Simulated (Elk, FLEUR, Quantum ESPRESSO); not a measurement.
Code comparison for TbSF (P4/nmm, 6 atoms in the cell)

Self-consistent single point.

```yaml
crystal:
  lattice:
    - [3.78629, 0.00000, 0.00000]
    - [0.00000, 3.78629, 0.00000]
    - [0.00000, 0.00000, 6.82318]
  atoms:
    - { symbol: Tb, position: [0.00000, 0.50000, 0.77296], spin: 6.0 }
    - { symbol: Tb, position: [0.50000, 0.00000, 0.22704], spin: 6.0 }
    - { symbol: S, position: [0.50000, 0.00000, 0.64594] }
    - { symbol: S, position: [0.00000, 0.50000, 0.35406] }
    - { symbol: F, position: [0.50000, 0.50000, 0.00000] }
    - { symbol: F, position: [0.00000, 0.00000, 0.00000] }
```
(The spins are starting values, not results.)

All programs got the same cell, k-point mesh and kind of occupations, and a ferromagnetic start on Tb (in Quantum ESPRESSO's words: occupations = smearing; smearing = fd; degauss = 0.000734986 Ry; nspin = 2; K_POINTS = automatic 5 5 3 0 0 0); potentials, basis and cutoffs are each program's usual ones.

```csv
code,model,size of the net moment (μB/atom),cutoff
Quantum ESPRESSO,"LDA (PZ), SSSP 1.1.2 efficiency (PBE) pseudopotentials",2.00,50 Ry
Elk,"LDA (PW92), all-electron FP-LAPW, Elk's shipped species files, APW+lo basis with extra local orbitals",2.00,rgkmax 7.5
FLEUR,"LDA (Perdew-Zunger), all-electron FLAPW (FLEUR), scalar-relativistic valence",2.00,Kmax 3.9 1/bohr
```

The spread over the programs that give each value: size of the net moment within 0.00 μB/atom.

The starting cell comes from a database of computed structures (which also holds hypothetical and non-ambient phases and stackings), without a prior relaxation at this level. On Quantum ESPRESSO's run: Spin-orbit coupling is off. The magnetic order is the one reached from the typed start; others were not searched systematically. With U or open f shells several self-consistent states can exist. The f electrons are in the valence without U or exact exchange, which can misplace them near the Fermi level. Spin-orbit terms, which matter for f shells, are left out. In the base run, with a pressure of about -5 GPa the cell is away from its equilibrium volume at this level. Without a gap this mesh is coarse (it stands for a supercell whose shortest vector is 19 Å).

Question: Why do the programs agree on the net moment, and what cannot be compared?

Answer: All three reach the same ferromagnetic filling, with a whole-number moment of 12 μB per cell, or 6 μB per Tb, as expected for the eight 4f electrons of Tb³⁺ (seven of one spin, one of the other). Such a count of electrons hardly depends on potentials, basis or cutoff, so this agreement says little about how well other properties would agree. The zero of total energies and Fermi levels follows the potentials and each program's conventions, so they are not compared here. Elk and FLEUR treat all electrons, but the usual bases taken here (sphere radii, linearisation, local orbitals, empty states) were not tested for convergence, so the values are no reference for the others. The same LDA comes in different parametrisations, which differ slightly. Site moments depend on each program's spheres or projections; the total moment of the cell does not.

The shared mesh is coarse (it stands for a supercell whose shortest vector is 19 Å), and convergence in it was not tested.

Left out of this page: unnamed code (with a known weakness of the program); GPAW (failed or unconverged).
